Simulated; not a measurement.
**Band edges of diamond-structure Ge (Fd-3m) under biaxial stress in the (001) plane**

Cell and atoms are relaxed with PBEsol to each stress (compression positive); bands and masses by r2SCAN with spin-orbit coupling, rigid bands (plane waves, PAW). Strains are changes of length against the unloaded cell.

```
Ge
1.0
    0.00000     2.83809     2.83809
    2.83809     0.00000     2.83809
    2.83809     2.83809     0.00000
Ge
2
Cartesian
  0.00000   0.00000   0.00000
  1.41905   1.41905   1.41905
```

| stress (GPa) | strain [001] (%) | strain [100] (%) | gap (eV) | mₕ* [001] | mₕ* [100] |
|---|---|---|---|---|---|
| -4.20 | -3.30 | 4.12 | closed | - | - |
| 0 | 0 | 0 | 0.258 | 0.26 | 0.26 |
| 1.40 | 0.82 | -1.10 | 0.323 | - | - |
| 2.80 | 1.55 | -2.09 | 0.295 | - | - |
| 4.20 | 2.24 | -3.01 | 0.252 | - | - |

[001] is the normal of the loaded plane; [010] strains as [100]. Masses are conductivity masses at 300 K in electron masses. Closed means a gap under a few hundredths of an eV.

Problem. Find the mean (secant) biaxial modulus between -4.20 and 1.40 GPa, and the ratio of out-of-plane to in-plane strain over that range.

Solution. Between -4.20 and 1.40 GPa the strain along [100] changes by -5.22 % and that along [001] by 4.12 %. The secant modulus is 5.60/0.0522 = 107 GPa and the ratio of the strains -0.79 (PBEsol, atoms relaxed). Most of this range is large tension, where the crystal is softer than under compression, so these are not the small-strain values and don't give the elastic constants C₁₁ and C₁₂ of unloaded Ge.

Masses are those of dilute carriers in rigid bands with one relaxation time, without polarons. Third decimals of gaps are kept for the arithmetic. Every relaxation keeps the diamond-structure phase (space group I4_1/amd under this load), so a transition, a distortion that breaks the symmetry or fracture can't show.
